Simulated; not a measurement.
Element substitutions in CdSe

Start from CdSe in the wurtzite structure (space group P6_3mc, No. 186).

```cif
data_Cd2Se2
_chemical_formula_sum 'Cd2 Se2'
_space_group_name_H-M_alt 'P63mc'
_space_group_IT_number 186
_space_group_name_Hall 'P 6c -2c'
_cell_length_a 4.38288
_cell_length_b 4.38288
_cell_length_c 7.15467
_cell_angle_alpha 90.000
_cell_angle_beta 90.000
_cell_angle_gamma 120.000
loop_
_atom_site_label
_atom_site_type_symbol
_atom_site_symmetry_multiplicity
_atom_site_Wyckoff_symbol
_atom_site_fract_x
_atom_site_fract_y
_atom_site_fract_z
_atom_site_occupancy
Cd1 Cd 2 b 0.66667 0.33333 0.00047 1
Se1 Se 2 b 0.33333 0.66667 0.12473 1
```

Each row replaces one element on all its sites; cell and atoms are relaxed.

Computed with PBE, PAW, 420 eV (spin-orbit coupling left out), earlier PAW set.

Question: Only one of these keeps a band gap. Which?
(A) Se → Rh
(B) Cd → Si
(C) Se → W

Answer: B, Cd → Si. Computed: Se → Rh: zero; Cd → Si: 0.21 eV; Se → W: zero

With W present, leaving out spin-orbit coupling can change the band edges. No phonon test of stability was made. As relaxed here, CdRh, SiSe and CdW are hypothetical phases, not in the database extracts checked. All final runs are without spin polarisation. CdRh (to P6_3/mmc), SiSe and CdW (to P6_3/mmc) changed shape or symmetry markedly on relaxing and may have left the parent's structure type. CdRh has a high density of states at the Fermi level and may be magnetic at this level. A zero or small gap of SiSe can be the functional's error rather than a property of the material.
